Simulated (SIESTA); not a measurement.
# Several settings converged on TiB₂ (P6mm, 3 atoms in the cell)

```
CELL_PARAMETERS angstrom
      1.50743    -2.61094     0.00000
      1.50743     2.61094     0.00000
      0.00000     0.00000     3.21385
ATOMIC_POSITIONS crystal
  Ti 0.00000 0.00000 0.01556
  B  0.33333 0.66667 0.50000
  B  0.66667 0.33333 0.50000
```

Base method: GGA PBE, numerical atomic orbitals DZP, PseudoDojo PBE standard norm-conserving potentials (rewritten from UPF to PSML) run with SIESTA.

Base settings: XC.functional = GGA; XC.authors = PBE; potentials = PseudoDojo PBE standard; PAO.BasisSize = DZP; PAO.EnergyShift = 0.01 Ry; MeshCutoff = 300 Ry; kgrid.MonkhorstPack = 6 6 5; OccupationFunction = FD; ElectronicTemperature = 0.1 eV; MaxSCFIterations = 150.

Core times come from one kind of shared machine, to one figure; runs under 30 s give none.

**The k-point mesh**

The second cell is the first with its lattice scaled by 0.98.

Only quantities that move along the ladder and can be compared are tabulated.

| kgrid.MonkhorstPack | free energy less the last step's (meV/atom) | energy of the compressed cell less the first (meV/atom) | pressure (GPa) | largest difference of a force vector from the last step's (eV/Å) | core time / last (rough) |
|---|---|---|---|---|---|
| 2 2 2 | 214.06 | 42.35 | 5.05 | 1.613 | 0.6 |
| 3 3 3 | -22.44 | 39.31 | 3.87 | 0.074 | 0.5 |
| 4 4 4 | 8.26 | 38.35 | 3.71 | 0.074 | 0.4 |
| 5 5 5 | 6.49 | 39.22 | 3.89 | 0.018 | 0.5 |
| 6 6 5 | 12.00 | 39.64 | 4.04 | 0.056 | 0.4 |
| 12 12 10 | 0.00 | 38.68 | 3.75 | 0.000 | 1 |

Coarsest kgrid.MonkhorstPack that holds the energy of the compressed cell less the first within 2 meV/atom of the last step, with all finer ones: 3 3 3; the step before is off by 3.7 meV/atom.

Coarsest kgrid.MonkhorstPack that holds the free energy within 5 meV/atom: not settled: the last two steps still differ by 12 meV/atom, over half the tolerance, so the ladder does not show it.

Coarsest kgrid.MonkhorstPack that holds the pressure within 1 GPa of the last step, with all finer ones: 3 3 3; the step before is off by 1.3 GPa.

**The k-point mesh at a smearing width of 0.02 eV**

In this ladder: ElectronicTemperature = 0.02 eV.

Only quantities that move along the ladder and can be compared are tabulated.

```tsv
kgrid.MonkhorstPack	free energy less the last step's (meV/atom)	pressure (GPa)	largest difference of a force vector from the last step's (eV/Å)	core time / last (rough)
5 5 4	8.91	3.94	0.063	0.1
8 8 6	-1.11	3.68	0.008	0.2
11 11 9	0.05	3.70	0.003	0.2
17 17 14	-0.26	3.68	0.002	0.7
20 20 16	0.00	3.69	0.000	1
```

Coarsest kgrid.MonkhorstPack that holds the pressure within 0.1 GPa of the last step, with all finer ones: 8 8 6, at about 0.2 of the last step's time; the step before is off by 0.25 GPa.

Coarsest kgrid.MonkhorstPack that holds the free energy within 5 meV/atom of the last step, with all finer ones: 8 8 6, at about 0.2 of the last step's time; the step before is off by 8.9 meV/atom.

Coarsest kgrid.MonkhorstPack that holds the forces within 0.01 eV/Å of the last step, with all finer ones: 8 8 6, at about 0.2 of the last step's time; the step before is off by 0.063 eV/Å.

**The k-point mesh at a smearing width of 0.3 eV**

In this ladder: ElectronicTemperature = 0.3 eV.

Only quantities that move along the ladder and can be compared are tabulated.

```csv
kgrid.MonkhorstPack,free energy less the last step's (meV/atom),pressure (GPa),largest difference of a force vector from the last step's (eV/Å),core time / last (rough)
5 5 4,7.58,4.70,0.037,0.07
8 8 6,0.34,4.47,0.003,0.10
11 11 9,0.05,4.46,0.001,0.2
17 17 14,0.00,4.45,0.000,0.7
20 20 16,0.00,4.45,0.000,1
```

Coarsest kgrid.MonkhorstPack that holds the free energy within 0.5 meV/atom of the last step, with all finer ones: 8 8 6, at about 0.10 of the last step's time; the step before is off by 7.6 meV/atom.

Coarsest kgrid.MonkhorstPack that holds the pressure within 0.05 GPa of the last step, with all finer ones: 8 8 6, at about 0.10 of the last step's time; the step before is off by 0.24 GPa.

Coarsest kgrid.MonkhorstPack that holds the forces within 0.01 eV/Å of the last step, with all finer ones: 8 8 6, at about 0.10 of the last step's time; the step before is off by 0.037 eV/Å.

On the base run: the starting cell has typed, rounded lattice constants, without a prior relaxation at this level. Its lattice was rescaled by up to half a per cent. One atom was moved a little off its site on purpose. Spin polarisation is off. Values carry the incompleteness of an atom-centred basis. In the base run, with a pressure of about 4 GPa the cell is away from its equilibrium volume at this level. Without a gap this mesh is coarse (it stands for a supercell whose shortest vector is 16 Å).
